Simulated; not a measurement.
A periodic cell of MgS (rock salt) whose third vector is tilted, so that it holds one planar fault; atoms relaxed along the normal.

```xyz
12
Lattice="3.6982 0.0000 0.0000 0.0000 3.6982 0.0000 2.8764 2.8764 15.6900" Properties=species:S:1:pos:R:3 pbc="T T T"
Mg     0.0000     0.0000    14.1629
S      0.0000     0.0000     1.4343
Mg     1.8491     1.8491     1.5271
S      1.8491     1.8491    14.2557
Mg     0.0000     0.0000     3.9937
S      0.0000     0.0000     6.5632
Mg     1.8491     1.8491     6.5809
S      1.8491     1.8491     4.0312
Mg     0.0000     0.0000     9.1091
S      0.0000     0.0000    11.6588
Mg     1.8491     1.8491    11.6963
S      1.8491     1.8491     9.1268
```

k-points: Γ-centred 7×7×2 mesh; occupations: Fermi-Dirac, 0.050 eV; spin polarisation not allowed. Spin-orbit coupling is left out.

Problem. By how much is the crystal slipped, and what fault energy does PBE run with an electronic-structure code give against the unslipped cell?

Solution. On the {100} plane the upper crystal moved by 14/18 of <100>, a shift of (2.88, 2.88) Å; the fault energy is 893 mJ/m² at the held height of the stack.
